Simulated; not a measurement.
Some atoms of an NVE trajectory of SiC (zinc blende; 3C polytype), cell Si32C32, with the crystal as the starting point [in the run: it stayed crystalline; mean temperature 910 K (target 900 K); density 3.12 g/cm³, volume +3 % from the start crystal's]; time step 1.0 fs, velocity Verlet. The numbers are results of PBE (plane waves, PAW), not measurements. On the run's last frame a denser k-mesh moved the forces by 0.051 eV/Å rms, the static pressure by -0.18 GPa and the free energy by -64 meV/atom, which is about how far such values are converged.

```
atom  mass (u)                x y z (Å)                      v (Å/fs)                 F (eV/Å)
----  --------  -----------------------  ----------------------------  -----------------------
C1      12.011  1.34338 1.32095 3.20187    0.006302 0.010678 0.010669    -1.4956 1.4114 2.0712
C4      12.011  3.61998 3.61675 3.35753  -0.010926 0.002615 -0.010727  -1.2424 -1.3178 -2.0783
Si13    28.085  0.17320 0.31319 4.45523  -0.000605 -0.001599 0.004683   1.6536 -1.5173 -1.1718
Si22    28.085  0.27958 6.80905 2.18480   -0.002156 0.003177 0.002995   -0.9805 2.8706 -2.3160
C43     12.011  8.01352 1.50150 5.44383   -0.000282 0.013985 0.006913   -0.9575 -0.5720 1.6546
C58     12.011  5.81606 7.96831 5.51684   0.002929 -0.012296 0.009660  -0.0551 -0.7765 -1.0282
```

Problem. Give their positions one step later.

Solution. x' = x + vΔt + FΔt²/(2m), with 1 eV/(Å·u) = 0.0096485 Å/fs².
| atom | x' y' z' (Å) |
|---|---|
| C1 | 1.34908 1.33219 3.21337 |
| C4 | 3.60856 3.61884 3.34597 |
| Si13 | 0.17288 0.31133 4.45971 |
| Si22 | 0.27726 6.81272 2.18740 |
| C43 | 8.01286 1.51525 5.45141 |
| C58 | 5.81897 7.95570 5.52609 |
